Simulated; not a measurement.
KZnF3: response to strain

Base system: KZnF3 in the cubic perovskite structure (space group Pm-3m, No. 221; a = 4.1275 Å). Axes: x, y, z lie along the cube axes.

Strains are applied to the cell and any free atomic positions relax.

All numbers come from plane-wave PAW DFT at the PBE level (unnamed code 420 eV), no SOC.

Notes on the quantities. energy relative to the base: free energy F.

| uniaxial strain ε_zz (%) | energy relative to the base (meV/atom) |
|---|---|
| -3 | 5.1 |
| -2.4 | ? |
| -1.8 | 1.8 |
| -1.2 | 0.8 |
| -0.6 | 0.2 |
| 0 | 0.0 |

Problem. Fit ΔE = Aε² + Bε³ (ε in %) to the rows shown and predict the withheld row.

Solution. Least squares on the printed values gives A = 0.542 and B = -0.0081 meV/atom (largest residual 0.0 meV/atom); this predicts 3.2 meV/atom, and the run gives 3.2 meV/atom, in agreement.

Stability against distortions was not tested. Many cubic perovskites are stable only at high temperature; tilts and polar distortions were not tested.
